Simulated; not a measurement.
```xyz
5
Lattice="3.9191 0.0000 0.0000 0.0000 3.9191 0.0000 0.0000 0.0000 3.9191" Properties=species:S:1:pos:R:3 pbc="T T T"
Pb     0.0000     0.0000     0.0000
Ti     1.9596     1.9596     1.9596
O      0.0000     1.9596     1.9596
O      1.9596     1.9596     0.0000
O      1.9596     0.0000     1.9596
```

The cell was generated from a structure type, relaxed within its symmetry, and need not be the phase found at ambient conditions. Spin-orbit coupling is not included.

Problem. This cell was relaxed within its symmetry with PBEsol density-functional theory (plane waves, PAW). Can a quasi-harmonic thermal-expansion study be run on it?

Solution. No: one of the study's cells has modes far below zero and is most likely at no minimum at this level, though too few k-points were not ruled out (phonon / k mesh 3×3×3 / 6×6×6). The program stopped with this message:

```
vibrations stand at or below zero in cell 4 (1.000 modes a cell, the lowest at -158.1 cm⁻¹): the crystal is at no minimum there, or its k-points are too few: type the crystal that it becomes, another pressure, or a denser kpoints.mp_grid, in a new run
```

The program is a quantum-chemistry and plane-wave code.

Keys are those of the program.
